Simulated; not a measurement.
# RuSi: Ru vacancy, symmetric start

The reference is an 8-atom supercell of RuSi (space group P2_13, No. 198; a = 4.736 Å) at its relaxed geometry.

It is then changed as follows: one Ru atom is removed, atoms relaxed at fixed cell.

All numbers come from PBE, scalar-relativistic without spin-orbit coupling. Γ-centred 7×7×7 mesh, Fermi–Dirac width 0.01 eV.

The pressure goes from zero to -11.1 GPa and the energy gained by relaxation is 0.23 eV. The nearest Si atom, 2.39 Å from the Ru site in the perfect cell, moves towards the vacancy.

Other magnetic orders, which the real material may have, were not ruled out. The cell is small, so the values are those of an ordered compound at a high defect concentration; dilute-limit values will differ. The defect started on the symmetric site and kept its symmetry, so it may sit on a saddle. Seeded moments were not kept for Ru vacancy. The defect cell is spin-polarised and ends with 0.0 μB.
